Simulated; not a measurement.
What Sn on a Pt site, symmetric start does to PtSe2

The parent structure is a 9-atom supercell of PtSe2 in the CdI2 type structure (space group P-3m1, No. 164; a = 3.7391 Å, c = 4.6287 Å; layered) at its relaxed geometry.

Perturbation: one Pt atom is replaced by Sn, atoms relaxed at fixed cell.

The values are results of PBEsol-D3(BJ) (plane waves to 420 eV, PAW, without spin-orbit coupling), earlier PAW set, not measurements. k-mesh 9×9×9 (Γ-centred); smearing 0.05 eV (Fermi–Dirac).

The pressure goes from zero to 7.3 GPa and the energy gained by relaxation comes out as 0.62 eV. The largest displacement of a host atom from its site in the perfect cell amounts to 0.11 Å and the mean distance from the defect site to its nearest host atoms goes up by 0.11 Å, from 2.50 Å to 2.61 Å.

Cost of the whole job for the changed cell (relaxation, final SCF and bands): about 6 core-minutes (a rough figure).

In so small a cell the defect repeats every few ångströms: this is an ordered compound, not a dilute defect. The defect started on the symmetric site and kept its symmetry, so it may sit on a saddle. The final runs are not spin-polarised. The defect cell is not spin-polarised.

The program is a first-principles code.
